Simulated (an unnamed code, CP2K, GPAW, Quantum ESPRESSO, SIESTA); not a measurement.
Code comparison for CrBW (Fmmm, 6 atoms in the cell)

Self-consistent single point.

```
CrBW
1.0
    0.00000     3.79225     3.84467
    2.29214     0.00000     3.84467
    2.29214     3.79225     0.00000
Cr B W
2 2 2
Direct
  0.32893   0.67107   0.32893
  0.67107   0.32893   0.67107
  0.75000   0.75000   0.75000
  0.25000   0.25000   0.25000
  0.16570   0.16570   0.83430
  0.83430   0.83430   0.16570
```

Shared settings, as the unnamed code writes them: kpoints.mp_grid.grid = 6 6 6; scf.occupations.method = fermi_dirac; scf.occupations.width = 0.1 eV. Potentials and cutoffs stand in the table.

```json
[
 {"code": "CP2K", "model": "PBEsol, GPW, DZVP-MOLOPT-SR-GTH basis, GTH-PBE potentials (GTH_POTENTIALS)", "pressure (GPa)": "-8.76", "largest force (eV/Å)": "0.259", "cutoff": "grid 600 Ry"},
 {"code": "SIESTA", "model": "GGA PBEsol, numerical atomic orbitals DZP, PseudoDojo PBEsol standard norm-conserving potentials (rewritten from UPF to PSML)", "pressure (GPa)": "-9.73", "largest force (eV/Å)": "0.137", "cutoff": "grid 400 Ry"},
 {"code": "Quantum ESPRESSO", "model": "PBEsol, SSSP 1.1.2 efficiency (PBE) pseudopotentials", "pressure (GPa)": "-8.32", "largest force (eV/Å)": "0.268", "cutoff": "50 Ry"},
 {"code": "GPAW", "model": "PBEsol, GPAW PAW datasets PBEsol (made by gpaw-setup)", "pressure (GPa)": "–", "largest force (eV/Å)": "0.254", "cutoff": "900 eV"},
 {"code": "unnamed code", "model": "PBEsol, PAW files made with PBE", "pressure (GPa)": "-8.35", "largest force (eV/Å)": "0.268", "cutoff": "default"}
]
```

Size of the force on each atom (eV/Å): Sizes of forces hide their directions.

| code | Cr1 | Cr2 | B3 | B4 | W5 | W6 |
|---|---|---|---|---|---|---|
| CP2K | 0.259 | 0.259 | 0.000 | 0.000 | 0.188 | 0.188 |
| SIESTA | 0.137 | 0.137 | 0.000 | 0.000 | 0.092 | 0.092 |
| Quantum ESPRESSO | 0.268 | 0.268 | 0.000 | 0.000 | 0.198 | 0.198 |
| GPAW | 0.254 | 0.254 | 0.000 | 0.000 | 0.183 | 0.183 |
| unnamed code | 0.268 | 0.268 | 0.000 | 0.000 | 0.189 | 0.189 |

A dash marks a value that a program does not give, or that is left out as unsure.

On the unnamed code's run: spin-orbit coupling is off. Spin polarisation is off.

The spread over the programs that give each value: pressure within 1.41 GPa; largest force within 0.131 eV/Å.

CP2K and SIESTA use small atom-centred bases, whose incompleteness enters pressures, forces and empty levels differently from a plane-wave cutoff. The unnamed code's pressure is given at a fixed set of plane waves, as the other plane-wave codes print theirs; with its correction for the finite basis it is -8.25 GPa. The pressure of GPAW is left out: its cutoff lies under the one at which its stress was checked. In the pressure, SIESTA (by 1.40) lies more than 1 GPa from the median of the plane-wave programs. In the sizes of the forces, SIESTA stands apart, with about half the plane-wave programs' values on Cr and W.

The starting cell comes from a database of computed structures (which also holds hypothetical and non-ambient phases and stackings), without a prior relaxation at this level.

Keys are those of the unnamed code.
